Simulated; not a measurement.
ZrO2: x(Hf) = 0.5, 12 atoms, P4/nmm

Base system: ZrO₂ in the fluorite structure (space group Fm-3m, No. 225; a = 5.0893 Å).

The other end (x = 1) is HfO2 in the fluorite structure (space group Fm-3m, No. 225): 10.79 Å³/atom, gap 4.30 eV; this end may not be an ambient phase.

The change: a fraction x = 0.5 of the Zr sites is given to Hf, ordered in a cell of 12 atoms (starting symmetry P4/nmm) and fully relaxed.

All numbers come from r2SCAN/PAW, no spin-orbit coupling. Γ-centred 9×9×4 mesh, Fermi–Dirac width 0.05 eV, for the changed cell.

The volume per atom shrinks by 0.10 Å³ to 10.88 Å³ and the density increases by 2.28 g/cm³ (6.21 g/cm³ → 8.49 g/cm³). The shortest interatomic distance shrinks by 0.0113 Å, from 2.204 Å to 2.192 Å and the band gap grows by 0.09 eV (3.89 eV → 3.98 eV). The gap character (in this cell's own zone, which can be folded) comes out as indirect, M → Γ and the mixing energy amounts to 0 meV/atom. The deviation of the volume from the linear (Vegard-type) interpolation comes out as 0.0 % and the bowing parameter b of this ordering, from Eg = [1−x] Eg[0] + x Eg[1] − b x [1−x], is 0.5 eV. The mean first-shell distances amounts to Zr–O 2.201 Å (end compound 2.204 Å), Hf–O 2.193 Å (end compound 2.190 Å).

Each cell is one ordered arrangement of few atoms, which overstates ordering effects compared with a random alloy. With Hf present, leaving out spin-orbit coupling can change the band edges. Stability against distortions was not tested. This is not the structure that ZrO2 has at room temperature and ambient pressure. This is not the structure that HfO2 has at room temperature and ambient pressure. k-point labels follow each cell's own Brillouin zone.
